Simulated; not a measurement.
CdTe under load (space group I-4m2), r2SCAN with spin-orbit coupling, rigid bands run with an electronic-structure code. Condition of this run: uniaxial stress zz = 2 GPa (compression positive) (the target of the relaxation). Band gap 0.73 eV, N_c = 6.34e17 cm⁻³ and N_v = 5.36e18 cm⁻³ at 300 K, conductivity masses along x (a = (0.00, 3.47, 2.84) Å; b = (3.47, 0.00, 2.84) Å; c = (3.47, 3.47, 0.00) Å) of 0.0926 mₑ (electrons) and 0.555 mₑ (holes). Take k_BT = 0.02585 eV.

**Question.** Find the intrinsic carrier density and the intrinsic Fermi level.

**Answer.** n_i = √(N_c N_v) exp(−E_g/2k_BT) = 1.84e18 × exp(−14.12) = 1.4e12 cm⁻³. The level lies (k_BT/2) ln(N_v/N_c) = 28 meV from mid-gap (positive towards the conduction band). Each 0.1 eV added to the gap lowers n_i by a factor of 6.9.

**Question.** What thermal injection velocity √(2k_BT/πm) limits a ballistic channel along the direction named?

**Answer.** 1.77e7 cm/s for electrons and 7.22e6 cm/s for holes, a ratio of √(m_h/m_e) = 2.45, for dilute carriers.

**Question.** What built-in voltage has an abrupt junction with N_A = 1e17 and N_D = 1e17 cm⁻³, all dopants ionised?

**Answer.** V_bi = E_g/e − (k_BT/e) ln(N_c N_v/(N_A N_D)) = 0.73 − 0.02585 × 5.83 = 0.58 V, for the computed gap.

Rigid bands with the computed gap; masses take one relaxation time for all states.
